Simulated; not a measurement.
# A constructed model of the (100) surface of ferromagnetic fcc Ni, with Mn moments started against the host's, a layer of Mn in place of the second plane (bottom of the slab: a bare face, its two planes held)

Method: PBE (plane waves to 420 eV, PAW).

Slab: 6 atoms, 9.0 Å thick at the start (thin: gaps and levels are the slab's own); k 15x15x1, smearing 0.1 eV, dipole-corrected; 2 atoms held, the rest relaxed; symmetry of the start imposed; spin-polarised, ending with the moments of Mn (about 1.9 μB) and of the Ni planes next to it against those of the three lowest Ni planes, which leaves a net 0.7 μB a cell; orders that need a larger cell were not tried, no spin-orbit, no U. In PBE it lies 0.04 eV a 1x1 cell over the lowest computed structure of the same composition (the same order of layers in another magnetic state).

```
Item                                                Result
-----------------------------  ---------------------------
work function of the top face                      4.60 eV
energy released by relaxation                     0.065 eV
magnetic moment of the cell                        0.67 μB
cost                           very roughly 8 core-minutes
```
